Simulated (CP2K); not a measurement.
CP2K run on a sheet of ZrSe₂ (3 atoms in the cell): self-consistent single point.

Method of the run: PBE, GPW, DZVP-MOLOPT-SR-GTH basis, GTH-PBE potentials (GTH_POTENTIALS) in CP2K.

```
ZrSe2
1.0
    3.73673     0.00000     0.00000
   -1.86837     3.23611     0.00000
    0.00000     0.00000    17.09987
Zr Se
1 2
Direct
  0.00000   0.00000   0.50000
  0.33333   0.66667   0.59064
  0.66667   0.33333   0.40936
```

Reference input (self-consistent single point, DFT PBE, GPW, DZVP-MOLOPT-SR-GTH basis, GTH-PBE potentials (GTH_POTENTIALS)): CUTOFF = 500 Ry; REL_CUTOFF = 60 Ry; SMEAR/METHOD = GAUSSIAN; SIGMA = 0.136 eV; KPOINTS/SCHEME = MONKHORST-PACK 7 7 1; XC_FUNCTIONAL = PBE; Zr/BASIS_SET = DZVP-MOLOPT-SR-GTH; Zr/POTENTIAL = GTH-PBE-q12; Se/BASIS_SET = DZVP-MOLOPT-SR-GTH; Se/POTENTIAL = GTH-PBE-q6; METHOD = GPW; EPS_DEFAULT = 1e-11. This run's input differs from it in these lines:

```diff
@@ -40,3 +40,4 @@
     &KPOINTS
-      SCHEME MONKHORST-PACK 7 7 1
+      SCHEME MONKHORST-PACK 4 4 1
+      GAMMA_CENTERED T
     &END KPOINTS
```

Output (repeated stretches shortened):

```
 SCF WAVEFUNCTION OPTIMIZATION

  Step     Update method      Time    Convergence         Total energy    Change
     1 NoMix/Diag. 0.20E+00      -     2.07994383       -66.3909364577 -6.64E+01
     2 Broy./Diag. 0.20E+00      -     0.02466330       -66.3448413319  4.61E-02
     3 Broy./Diag. 0.20E+00      -     0.11965343       -66.1864127766  1.58E-01
     4 Broy./Diag. 0.20E+00      -     0.01430175       -65.9726275025  2.14E-01
     5 Broy./Diag. 0.20E+00      -     0.01387449       -66.0258367700 -5.32E-02
     6 Broy./Diag. 0.20E+00      -     0.00690508       -66.0537711281 -2.79E-02
   [... 23 lines left out ...]
    30 Broy./Diag. 0.20E+00      -     0.00000040       -66.1235738287  3.74E-06
    31 Broy./Diag. 0.20E+00      -     0.00000038       -66.1235751847 -1.36E-06
    32 Broy./Diag. 0.20E+00      -     0.00000033       -66.1235761174 -9.33E-07
    33 Broy./Diag. 0.20E+00      -     0.00000007       -66.1235766798 -5.62E-07
  *** SCF run converged in    33 steps ***

  Overlap energy of the core charge distribution:               0.00000000003915
  Self energy of the core charge distribution:               -126.25418965999854
  Core Hamiltonian energy:                                     28.14103779710875
  Hartree energy:                                              42.12701231058766
  Exchange-correlation energy:                                -10.13736076520486
  Smearing free energy correction:                             -0.00007636236395
  Fermi energy:                                                -0.04650733803612

  Total energy:                                               -66.12357667982066
  Total energy (extrapolated to sigma->0):                    -66.12353849863868

   [... lines left out ...]

 STRESS| Analytical stress tensor [bar]
 STRESS|                        x                   y                   z
 STRESS|      x        2.03764471840E+04  -8.85702904879E-02   2.95143617587E-01
 STRESS|      y       -8.85702904879E-02   2.03763667048E+04  -1.35148421431E-01
 STRESS|      z        2.95143617587E-01  -1.35148421431E-01   1.57029773786E+04
 STRESS| 1/3 Trace                                             1.88185970891E+04
```

The run converged in 33 iterations. Against the reference run the free energy goes up by 37.0 meV/atom, the largest force goes from 0.677 to 0.654 eV/Å and the gap on the mesh goes from 0.508 to 0.423 eV.

The starting cell was generated: these elements placed on a structure prototype, without a prior relaxation; it need not be a known phase or ordering of this composition. Its lattice was rescaled in the plane by a random factor within 2.5 % of one. Values carry the incompleteness of an atom-centred basis.
